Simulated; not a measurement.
The parent structure is Re in the hcp (Mg type) structure (space group P6_3/mmc, No. 194; a = 2.776 Å, c = 4.481 Å; relaxed with 0.1 eV smearing). Axes: x lies along a and z along c of the hexagonal cell.

Method: PBE/PAW, no spin-orbit coupling.

The change: a pure shear with ε_xz = ε_zx = 0.0114, atoms relaxed at fixed cell.

Q: Predict the stress tensor and what it implies for the stiffness.

A: Stress of the strained cell less that of the base (GPa, compression positive):
```
    0.1     0.0    -3.7
    0.0     0.1     0.0
   -3.7     0.0     0.2
```

Then −Δσ/γ with γ = 2ε = 0.0228 gives relaxed-ion elastic constants: C55 ≈ 160 GPa.

Whether these cells are dynamically stable was not tested. The final runs are not spin-polarised.
